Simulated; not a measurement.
The starting structures come from a database of crystals and need not be the phases stable at ambient conditions.

Here is the system:

```yaml
crystal:
  lattice:
    - [2.95072, 0.00000, 0.00000]
    - [0.00000, 2.95072, 0.00000]
    - [0.00000, 0.00000, 3.45371]
  atoms:
    - { symbol: Mn, position: [0.00000, 0.00000, 0.00000] }
    - { symbol: Pt, position: [0.50000, 0.50000, 0.50000] }
```

The cell is taken as given; by PBEsol it stands under a pressure of -7.0 GPa.

Signs of the converged moments (0: under 0.4 μB), in the order of the atoms: + +.

The collinear ferromagnetic order is imposed and was not compared with others; real L1₀ MnPt is an antiferromagnet, so this is a hypothetical ferromagnetic state. The moments are laid along axes of the conventional cell, in Cartesian components: c = (0.00, 0.00, 1.00); a = (1.00, 0.00, 0.00); a+b = (0.71, 0.71, 0.00). Mesh 18×18×14, Fermi-Dirac width 0.05 eV; energies are free energies at that width, and shape anisotropy is left out.

### Question
Estimate the easy direction and the energies of the other directions that PBEsol with self-consistent spin-orbit coupling run with an electronic-structure code returns for this system.

### Answer
Lowest: c. E(a) − E(c) = 1.7 meV a cell (9.2 MJ/m³); E(a+b) − E(c) = 1.7 meV a cell (9.0 MJ/m³).

### Question
The magnetisation is 1.35 MA/m. Give the anisotropy field and the hardness parameter κ = √(K/(μ₀M²)).

### Answer
With K ≈ 9.0 MJ/m³: μ₀H_a = 2K/M = 13 T and κ = 2.0, without thermal spin disorder.
